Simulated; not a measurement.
Functionals compared on H on monolayer 1H MoS2, one in a 3x3 cell, started at the site 'top S', in the program (plane waves, PAW). The structure was relaxed with PBE; the other rows are single points on it, each with its references at the same level. Cutoff 420 eV (500 eV for r2SCAN). The points keep PBE's geometry, so the relaxation of a polaron and the settling of charge on one site are left out.

Host crystal: monolayer 1H MoS2, with a band gap (PBE, scalar-relativistic without spin-orbit coupling).

Set-up: 28 atoms; mesh 2x2x1; 0.01 eV smearing; dipole correction on; 1 atoms held, the rest relaxed; held to the part of the start's symmetry that mesh and held atoms allow; spin-polarised, ending with about 1.0 μB a cell, a value that depends on the mesh; orders that need a larger cell were not tried, no spin-orbit, no U, no dispersion correction. The slab shows no gap over 0.04 eV on its mesh. At the end it is bonded to S. In PBE it is, or lies within 0.03 eV of, the lowest of the starts that converged. These notes are the PBE run's. RPBE: The program's check for a lower electronic state was not made. r2SCAN: The program's check for a lower electronic state was not made. Adsorption energies are against ½ H2(g). A negative adsorption energy means that the adsorbate is more stable on the surface than in its reference.

```
functional  adsorption energy (eV)  work function of the top face (eV)           rough cost of the single point
----------  ----------------------  ----------------------------------  ---------------------------------------
PBE                           1.88                                3.95                                        –
RPBE                             …                                   …  about 2.7 core-minutes (a rough figure)
r2SCAN                        1.92                                4.00            around 6 core-minutes (rough)
```

### Question
Some entries are withheld; supply them.

### Answer

- RPBE, adsorption energy (eV): 2.00
- RPBE, work function of the top face (eV): 3.87

The program is a code for electronic structure.
